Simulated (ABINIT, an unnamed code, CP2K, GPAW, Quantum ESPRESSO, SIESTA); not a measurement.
## the (100) slab of CdS (cut from a parent of space group no. 186; 8 atoms in the cell) computed with different codes at matched settings

Self-consistent single point, at a second geometry (lattice scaled in the plane by 0.98). First geometry:

```xyz
8
Lattice="4.1688 0.0000 0.0000 0.0000 6.7796 0.0000 0.0000 0.0000 18.8138" Properties=species:S:1:pos:R:3 pbc="T T T"
Cd     3.4269     3.3304     8.1982
Cd     1.3682     0.0952     7.0167
Cd     1.3182     3.4137    11.8675
Cd     3.4346     0.0156    10.6569
S      3.3978     5.9077     8.1638
S      1.3030     2.5037     6.9997
S      1.2999     5.9275    11.7275
S      3.5088     2.5892    10.6252
```

Shared settings, as the unnamed code writes them: kpoints.mp_grid.grid = 3 2 1; scf.occupations.method = fermi_dirac; scf.occupations.width = 0.1 eV. Potentials and cutoffs stand in the table.

```
code                                                                                                                                model  ΔF from the first geometry (meV/atom)  largest force (eV/Å)  gap on the mesh (eV)       cutoff
----------------  -----------------------------------------------------------------------------------------------------------------------  -------------------------------------  --------------------  --------------------  -----------
ABINIT                                                                                                        PBE, PAW (JTH v2.0 PBE PAW)                                   12.5                 1.053                 0.944        42 Ry
SIESTA            GGA PBE, numerical atomic orbitals DZP, PseudoDojo PBE standard norm-conserving potentials (rewritten from UPF to PSML)                                    8.2                 1.147                 1.139  grid 350 Ry
unnamed                                                                                                                    PBE, PAW files                                   12.1                 1.051                 0.966      default
CP2K                                                              PBE, GPW, DZVP-MOLOPT-SR-GTH basis, GTH-PBE potentials (GTH_POTENTIALS)                                   19.8                 1.147                 0.998  grid 500 Ry
GPAW                                                                                         PBE, GPAW PAW datasets PBE (gpaw-data 1.0.1)                                   10.8                 1.060                     –       600 eV
Quantum ESPRESSO                                                                           PBE, GBRV 1.5 ultrasoft (PBE) pseudopotentials                                   14.2                 1.058                 0.946        40 Ry
```

Size of the force on each atom (eV/Å): Sizes of forces hide their directions.

```
code                Cd1    Cd2    Cd3    Cd4     S5     S6     S7     S8
----------------  -----  -----  -----  -----  -----  -----  -----  -----
ABINIT            0.401  0.915  1.042  0.547  0.461  1.005  0.997  1.053
SIESTA            0.432  1.027  1.147  0.624  0.494  1.088  1.046  1.135
unnamed           0.399  0.913  1.037  0.546  0.467  0.991  0.985  1.051
CP2K              0.425  0.908  0.978  0.589  0.480  1.147  1.103  1.104
GPAW              0.399  0.930  1.060  0.543  0.473  0.976  0.974  1.056
Quantum ESPRESSO  0.399  0.910  1.018  0.560  0.464  1.034  1.016  1.058
```

A dash marks a value that a program does not give, or that is left out as unsure.

No gap is tabulated for GPAW: it is not read from that output, or partly filled or unconverged empty levels leave it unsure.

Gaps are read on the mesh.

On the unnamed code's run: spin polarisation is off, though cut faces can carry moments; a gap of a slab can lie between surface states.

The spread over the programs that give each value: ΔF from the first geometry within 11.6 meV/atom; largest force within 0.096 eV/Å; gap on the mesh within 0.195 eV.

SIESTA and CP2K use small atom-centred bases, whose incompleteness enters pressures, forces and empty levels differently from a plane-wave cutoff. In the gap, SIESTA (by 0.193) lies more than 0.12 eV from the median of the plane-wave programs. In the force vectors, SIESTA (by 0.114) and CP2K (by 0.154) lie more than 0.08 eV/Å from the median of the plane-wave programs.

The shared mesh is coarse (it stands for a supercell whose shortest vector is 12 Å), so the values are not converged in it.

The starting cell comes from a database of computed structures (which also holds hypothetical and non-ambient phases and stackings), without a prior relaxation at this level. The slab is cut from that crystal, and its faces are unrelaxed. Its atoms were displaced at random. For this run, on top of that: lattice scaled in the plane by 0.98.

Keys are those of the unnamed code.
